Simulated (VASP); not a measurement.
# AgI: energy against volume

AgI (zinc blende, F-43m, 33.412 Å³/atom and stress up to 0.11 GPa in the relaxed cell, cube axes along x, y and z) under an equal strain ε along all three axes. PBEsol in VASP (plane waves, PAW), 480 eV, 8×8×8 Γ-centred mesh, Gaussian smearing 0.05 eV; ions are relaxed, or left where forces stay under 0.02 eV/Å, within the symmetry of each cell.

Here V stands for volume and E for E less E0.

```
volume (Å³/atom)  E less E0 (meV/atom)  pressure (GPa)
----------------  --------------------  --------------
31.4475                          15.69            2.59
31.9313                           8.92            1.90
32.4201                           4.12            1.25
32.9138                           1.19            0.66
33.4125                           0.00            0.11
33.9162                           0.44           -0.39
34.4249                           2.41           -0.85
34.9387                           5.81           -1.27
35.4576                          10.54           -1.65
36.5107                              ?               ?
```

**Question.** Fit E against V with the third-order Birch-Murnaghan form, a cubic in V^(-2/3), and predict the withheld value at V = 36.5107.

**Answer.** With u = V^(-2/3) - 0.0964, the rows have u = 0.0039712, 0.0029548, 0.0019536, 0.0009676, -0.0000036, -0.0009604, -0.0019030, -0.0028317, -0.0037468. Least squares gives E = 0.001 + 376.2·u + 874998·u² + 6348417·u³. Residuals (row less fit): -0.002, 0.004, -0.003, 0.000, 0.000, -0.001, 0.000, 0.002, -0.001; standard error 0.003 (degrees of freedom: 5). Its minimum lies at u = -0.0002155, so V0 = (0.0961845)^(-3/2) = 33.52. There d²E/du² = 1742000 and d³E/du³ = 3.809e7, so B0 = (4/9) × 33.52^(-7/3) × 1742000 × 0.160218 = 34.2 GPa (the last factor turns the table's units into GPa), and B0' = 4 + (2/3) × 0.0961845 × (3.809e7)/1742000 = 5.4. B0' rests on the cubic coefficient alone and has a standard error well under 0.1 from these residuals. At the withheld row, u = -0.0055371, so E = 0.001 + 376.2 × (-0.0055371) + 874998 × (-0.0055371)² + 6348417 × (-0.0055371)³ = 23.667 meV/atom. The calculation gives 23.68 meV/atom, 0.013 meV/atom above the prediction (0.1 % of the range of E in the table). The row lies outside the fitted rows, so this is an extrapolation. The scatter of the fitted rows lies at the last printed digit.

Spin-orbit coupling is left out, which can shift these values for the heavy elements here. Other structures, which can take over under pressure, weren't tried. The same form fitted to the pressure column gives B0' = 5.3; series where the two differ by over 0.4 aren't shown. AgI stands in this structure, whereas wurtzite is the usual form. Rows are the converged runs of the series near zero and its far end, less any whose ions stayed unrelaxed beside relaxed ones; series whose fitted rows scatter by over a few per cent of the range, as at a crossing or softening among them, aren't shown in this form.
